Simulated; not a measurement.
Results of dielectric-dependent PBEsol hybrid (plane waves, PAW) for Si (P6₃/mmc, No. 194, 4 atoms in the cell; start mp-165; another form than the element's usual one).

Settings: plane-wave cutoff 460 eV, 9×9×4 k mesh (along the axes of the cell as run), Fermi–Dirac smearing 0.01 eV, scalar-relativistic PAW data made under PBE.

Cell (relaxed with PBEsol):

```yaml
crystal:
  lattice:
    - [3.82469, 0.00000, 0.00000]
    - [-1.91235, 3.31228, 0.00000]
    - [0.00000, 0.00000, 6.32397]
  atoms:
    - { symbol: Si, position: [0.33333, 0.66667, 0.06300] }
    - { symbol: Si, position: [0.66667, 0.33333, 0.93700] }
    - { symbol: Si, position: [0.66667, 0.33333, 0.56300] }
    - { symbol: Si, position: [0.33333, 0.66667, 0.43700] }
```

What does this level give for the band gap and smallest direct gap on the k points sampled?


* **band gap**: 0.65 eV (indirect)
* **smallest direct gap on the k points sampled**: 1.34 eV

Note: cell and atoms aren't relaxed at this level (pressure -0.3 GPa).

Computed values are for the static lattice.

The result took about 120 core-seconds (a rough figure).

A start named mp-… is a Materials Project structure, which need not be a measured phase.
